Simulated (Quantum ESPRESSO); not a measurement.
## Input and output of a self-consistent single point for Ba₃Ga₂S₆ (C2/c, 22 atoms in the cell) (Quantum ESPRESSO)

Level of theory: LDA (PZ), GBRV 1.5 ultrasoft (LDA) pseudopotentials (plane waves; Quantum ESPRESSO).

This input was run:

```fortran
&CONTROL
 calculation = 'scf'
 prefix = 'ba3(gas3)2'
 outdir = './out'
 pseudo_dir = './'
 tprnfor = .true.
 tstress = .true.
/
&SYSTEM
 ibrav = 0
 nat = 22
 ntyp = 3
 ecutwfc = 50
 ecutrho = 250
 occupations = 'fixed'
 nbnd = 108
/
&ELECTRONS
 conv_thr = 1e-10
 mixing_beta = 0.4
/
ATOMIC_SPECIES
Ba   137.3270  ba_lda_v1.uspp.F.UPF
Ga    69.7230  ga_lda_v1.4.uspp.F.UPF
S     32.0600  s_lda_v1.4.uspp.F.UPF
CELL_PARAMETERS {angstrom}
   4.5688450000    -7.2687200000     0.0000000000
   4.5688450000     7.2687200000     0.0000000000
  -0.2836550000     0.0000000000     9.1568880000
ATOMIC_POSITIONS {bohr}
Ba    8.4998581899  -12.7482795801    4.3260026185
Ba    8.2318430580   12.7482795801   12.9780078554
Ba    6.7061138213   -3.7952264282    8.4947117817
Ba   10.0255874266    3.7952264282    8.8092986921
Ba   10.2936025585   -3.7952264282    0.1572934552
Ba    6.4380986894    3.7952264282   17.1467170187
Ga   13.6105911501    4.4822956498   16.1323559247
Ga    3.1211100977   -4.4822956498    1.1716545492
Ga    2.8530949658    4.4822956498    9.8236597861
Ga   13.8786062820   -4.4822956498    7.4803506877
S    12.1356336628   -5.2891418329   11.5151268099
S     4.5960675851    5.2891418329    5.7888836639
S     4.3280524531   -5.2891418329   14.4408889009
S    12.4036487947    5.2891418329    2.8631215730
S     5.4099154381   -1.3595783998    2.8895967090
S    11.3217858098    1.3595783998   14.4144137648
S    11.5898009417   -1.3595783998    5.7624085279
S     5.1419003062    1.3595783998   11.5416019460
S     9.1522844791   -9.8428641111   16.5767229137
S     7.5794167687    9.8428641111    0.7272875602
S     7.3114016368   -9.8428641111    9.3792927972
S     9.4202996111    9.8428641111    7.9247176767
K_POINTS {automatic}
2 2 2  0 0 0
```

The program printed (abridged):

```
     Message from routine setup:
     using ibrav=0 with symmetry is DISCOURAGED, use correct ibrav instead
     G-vector sticks info
     --------------------
     sticks:   dense  smooth     PW     G-vecs:    dense   smooth      PW
     Sum        4703    3767   1057               274003   196015   29063

     bravais-lattice index     =            0
     lattice parameter (alat)  =      16.2240  a.u.
     unit-cell volume          =    4104.2978 (a.u.)^3
     number of atoms/cell      =           22
     number of atomic types    =            3
     number of electrons       =       208.00
     number of Kohn-Sham states=          108
     kinetic-energy cutoff     =      50.0000  Ry
     charge density cutoff     =     250.0000  Ry
     scf convergence threshold =      1.0E-10
     mixing beta               =       0.4000
     number of iterations used =            8  plain     mixing
     Exchange-correlation=  SLA  PZ   NOGX NOGC
                           (   1   1   0   0   0   0   0)

     crystal axes: (cart. coord. in units of alat)
               a(1) = (   0.532166  -0.846640   0.000000 )
               a(2) = (   0.532166   0.846640   0.000000 )
               a(3) = (  -0.033039   0.000000   1.066568 )

     reciprocal axes: (cart. coord. in units 2 pi/alat)
               b(1) = (  0.939556 -0.590570  0.029105 )
               b(2) = (  0.939556  0.590570  0.029105 )
               b(3) = ( -0.000000  0.000000  0.937586 )

     ./ba_lda_v1.uspp.F.UPF
     Pseudo is Ultrasoft + core correction, Zval = 10.0
     Using radial grid of  907 points,  7 beta functions with:
     Q(r) pseudized with  6 coefficients,  rinner =    1.700   1.700   1.700
                                                       1.700   1.700   1.700
                                                       1.700

     ./ga_lda_v1.4.uspp.F.UPF
     Pseudo is Ultrasoft + core correction, Zval = 19.0
   [... lines left out ...]
        18        S      tau(  18) = (   0.3169316   0.0838004   0.7113905  )
        19        S      tau(  19) = (   0.5641200  -0.6066853   1.0217405  )
        20        S      tau(  20) = (   0.4671730   0.6066853   0.0448279  )
        21        S      tau(  21) = (   0.4506533  -0.6066853   0.5781121  )
        22        S      tau(  22) = (   0.5806396   0.6066853   0.4884563  )

     number of k points=     6
                       cart. coord. in units 2pi/alat
        k(    1) = (   0.0000000   0.0000000   0.0000000), wk =   0.2500000
        k(    2) = (   0.0000000   0.0000000  -0.4687932), wk =   0.2500000
        k(    3) = (  -0.4697781  -0.2952849  -0.0145524), wk =   0.5000000
        k(    4) = (  -0.4697781  -0.2952849  -0.4833456), wk =   0.5000000
        k(    5) = (  -0.9395562   0.0000000  -0.0291048), wk =   0.2500000
        k(    6) = (  -0.9395562   0.0000000  -0.4978980), wk =   0.2500000

     Dense  grid:   274003 G-vectors     FFT dimensions: (  81,  81,  90)

     Smooth grid:   196015 G-vectors     FFT dimensions: (  75,  75,  80)

     Initial potential from superposition of free atoms

     starting charge     203.9233, renormalised to     208.0000

     negative rho (up, down):  6.027E-01 0.000E+00
     Self-consistent Calculation

     iteration #  1     ecut=    50.00 Ry     beta= 0.40
     Davidson diagonalization with overlap
     ethr =  1.00E-02,  avg # of iterations =  2.0

     negative rho (up, down):  5.783E-01 0.000E+00

     total energy              =   -2372.50752545 Ry
     estimated scf accuracy    <       4.29374649 Ry

     iteration #  2     ecut=    50.00 Ry     beta= 0.40
     Davidson diagonalization with overlap
     ethr =  2.06E-03,  avg # of iterations =  2.0

     negative rho (up, down):  5.648E-01 0.000E+00

     total energy              =   -2373.52297865 Ry
     estimated scf accuracy    <       0.23380077 Ry

     iteration #  3     ecut=    50.00 Ry     beta= 0.40
     Davidson diagonalization with overlap
     ethr =  1.12E-04,  avg # of iterations = 11.8

     negative rho (up, down):  5.568E-01 0.000E+00

     total energy              =   -2373.57431353 Ry
     estimated scf accuracy    <       0.05233285 Ry

   [... 9 blocks of this kind left out ...]

     iteration # 13     ecut=    50.00 Ry     beta= 0.40
     Davidson diagonalization with overlap
     ethr =  7.00E-12,  avg # of iterations =  5.0

     negative rho (up, down):  5.444E-01 0.000E+00

     total energy              =   -2373.57744597 Ry
     estimated scf accuracy    <          9.8E-10 Ry

     iteration # 14     ecut=    50.00 Ry     beta= 0.40
     Davidson diagonalization with overlap
     ethr =  4.69E-13,  avg # of iterations =  6.2

     negative rho (up, down):  5.444E-01 0.000E+00
     End of self-consistent calculation

          k = 0.0000 0.0000 0.0000 ( 24497 PWs)   bands (ev):

   -87.3784 -87.3783 -87.3782 -87.3782 -87.3671 -87.3670 -87.3667 -87.3667
   -87.3440 -87.3440 -87.3440 -87.3440 -20.9705 -20.9649 -20.9481 -20.9436
   -20.4360 -20.4261  -8.4890  -8.4850  -8.4231  -8.4172  -8.3961  -8.3933
    -8.3630  -8.3619  -8.3543  -8.3492  -8.2693  -8.2689  -8.2464  -8.2463
    -8.1921  -8.1907  -8.1826  -8.1826  -8.1601  -8.1600  -6.8196  -6.7600
    -6.6306  -6.6306  -6.6297  -6.6095  -6.5449  -6.2793  -6.2403  -6.1759
    -6.1313  -6.1162  -6.0851  -6.0245  -5.9773  -5.8608  -5.8265  -5.7422
    -5.6539  -5.6482  -5.2639  -5.0753  -5.0428  -4.8800  -4.8460  -4.6311
    -4.5956  -4.4648  -4.3768  -4.3026   0.3278   0.4469   0.5047   0.8941
     2.4278   2.4910   2.5155   2.7961   2.8470   2.9492   3.2971   3.4715
     3.6869   3.8410   3.8627   4.0054   4.2372   4.2619   4.3783   4.4026
     4.4049   4.5314   4.5522   4.6462   4.6991   4.8052   4.8093   4.8604
     5.0528   5.1522   5.1589   5.3122   5.3735   5.4148   5.4570   5.7691
     8.2574   8.3539   8.7366   8.9141

          k = 0.0000 0.0000-0.4688 ( 24480 PWs)   bands (ev):

   -87.3783 -87.3783 -87.3782 -87.3782 -87.3670 -87.3670 -87.3667 -87.3667
   -87.3440 -87.3440 -87.3440 -87.3440 -20.9677 -20.9677 -20.9458 -20.9458
   -20.4310 -20.4310  -8.4865  -8.4865  -8.4194  -8.4194  -8.3949  -8.3949
    -8.3629  -8.3629  -8.3513  -8.3513  -8.2690  -8.2690  -8.2464  -8.2464
    -8.1914  -8.1914  -8.1825  -8.1825  -8.1601  -8.1601  -6.8553  -6.8553
    -6.6418  -6.6418  -6.5846  -6.5846  -6.3764  -6.3764  -6.1913  -6.1913
    -6.1455  -6.1455  -6.0007  -6.0007  -5.9371  -5.9371  -5.8167  -5.8167
    -5.6316  -5.6316  -5.1589  -5.1589  -4.9434  -4.9434  -4.8096  -4.8096
    -4.4734  -4.4734  -4.3823  -4.3823   0.3981   0.3981   0.7118   0.7118
     2.5277   2.5277   2.5945   2.5945   2.8563   2.8563   3.4975   3.4975
     3.5905   3.5905   3.9988   3.9988   4.1643   4.1643   4.3582   4.3582
     4.4952   4.4952   4.7406   4.7406   4.8405   4.8405   4.9302   4.9302
     5.1192   5.1192   5.1906   5.1906   5.3594   5.3594   5.3836   5.3836
   [... lines left out ...]
     highest occupied, lowest unoccupied level (ev):     5.7691    8.2574
!    total energy              =   -2373.57744597 Ry
   [... lines left out ...]
     atom   11 type  3   force =    -0.00193759   -0.00001528   -0.00324024
     atom   12 type  3   force =     0.00193759    0.00001528    0.00324024
     atom   13 type  3   force =     0.00193759   -0.00001528    0.00324024
     atom   14 type  3   force =    -0.00193759    0.00001528   -0.00324024
     atom   15 type  3   force =     0.00151140   -0.00022899    0.00025005
     atom   16 type  3   force =    -0.00151140    0.00022899   -0.00025005
     atom   17 type  3   force =    -0.00151140   -0.00022899   -0.00025005
     atom   18 type  3   force =     0.00151140    0.00022899    0.00025005
     atom   19 type  3   force =     0.00295656   -0.00107386    0.00180352
     atom   20 type  3   force =    -0.00295656    0.00107386   -0.00180352
     atom   21 type  3   force =    -0.00295656   -0.00107386   -0.00180352
     atom   22 type  3   force =     0.00295656    0.00107386    0.00180352

     Total force =     0.012343     Total SCF correction =     0.000038

     negative rho (up, down):  5.444E-01 0.000E+00
          total   stress  (Ry/bohr**3)                   (kbar)     P=      -32.27
  -0.00022821   0.00000000   0.00000763          -33.57        0.00        1.12
   0.00000000  -0.00021831   0.00000000            0.00      -32.11        0.00
   0.00000763  -0.00000000  -0.00021155            1.12       -0.00      -31.12

   JOB DONE.
```

The run converged in 14 iterations.

The starting cell comes from a database of computed structures (which also holds hypothetical and non-ambient phases and stackings), without a prior relaxation at this level. With a pressure of about -3 GPa the cell is away from its equilibrium volume at this level.

Cost on one core of a shared machine: roughly 10 min.
